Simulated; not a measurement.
A working input for Se (P3_121, 3 atoms in the cell) (DFT, PBE, plane waves, PAW files):

Input:
```yaml
crystal:
  lattice:
    - [4.45526700, 0.00000000, 0.00000000]
    - [-2.22763300, 3.85837500, 0.00000000]
    - [0.00000000, 0.00000000, 4.92403300]
  atoms:
    - { symbol: Se, position: [0.21789000, 0.00000000, 0.33333300] }
    - { symbol: Se, position: [0.00000000, 0.21789000, 0.66666700] }
    - { symbol: Se, position: [0.78211000, 0.78211000, 0.00000000] }
kpoints:
  mp_grid: { grid: [7, 7, 6] }
hamiltonian:
  xc: pbe
  pseudopotentials: { paw: { folder: ./paw }, kind: paw }
scf:
  occupations: { method: fixed }
output:
  forces: true
  eigenvalues: true
  stress: true
```

The run converged in 7 iterations: free energy E − TS (on the zero of these files) -16407.2137 eV; top of the valence band (on the code's own zero) 6.06 eV; gap on the k-point mesh 1.32 eV; pressure 3.32 GPa; largest force (vector length) 0.656 eV/Å. Each of these slips is then made, one at a time:

(1)
```diff
-    - [4.45526700, 0.00000000, 0.00000000]
-    - [-2.22763300, 3.85837500, 0.00000000]
-    - [0.00000000, 0.00000000, 4.92403300]
+    - [8.41923400, 0.00000000, 0.00000000]
+    - [-4.20961600, 7.29127200, 0.00000000]
+    - [0.00000000, 0.00000000, 9.30507400]
```

(2)
```diff
+total_charge: 1.0
```

Predict the outcome of each change.


(1) Cell lengths in the wrong unit (bohr against Å). The run converged in 14 iterations without an error; against the sound input the free energy goes up by 3.10 eV/atom, the pressure goes from 3.32 to -0.65 GPa, the largest force goes from 0.656 to 0.613 eV/Å and the gap on the mesh goes from 1.320 to 0.004 eV. Both runs are without spin polarisation. In the stretched cell the Se atoms are nearly isolated and open-shell, so a spin-polarised state should lie lower: the energy rise and the near-zero gap belong to the non-magnetic state. The full log also holds (shortened here): “WARN: iter 4: σ=0 fill of 24 bands saw a band overlap (occupied -4.8104 eV > unoccupied -4.8150 eV) — on an unconverged iterate often a transient of an (band_overlap_at_count)”.

(2) An unintended net charge. The program stopped before any SCF iteration.
```
Error: inconsistent input (scf.occupations.method, magnetization): a σ = 0 step fill (method: fixed, or a smearing width below the step floor) cannot realise an odd electron count (47) without a locked total moment — the per-k integer fill puts the same N_el/2 bands in each spin channel; set magnetization.spin_polarized: true with magnetization.spi [...]
```

The starting cell comes from a database of computed structures (which also holds hypothetical and non-ambient phases and stackings), without a prior relaxation at this level. Its lattice was rescaled by a random factor within 2.5 % of one. In the base run, with a pressure of about 3 GPa the cell is away from its equilibrium volume at this level. The program's pressure includes its estimate of the finite-basis (Pulay) stress.

Left out of this page: 2 runs of the series outside the window shown, repeating another row's setting, or not comparable; 1 run of the series held back from this collection.
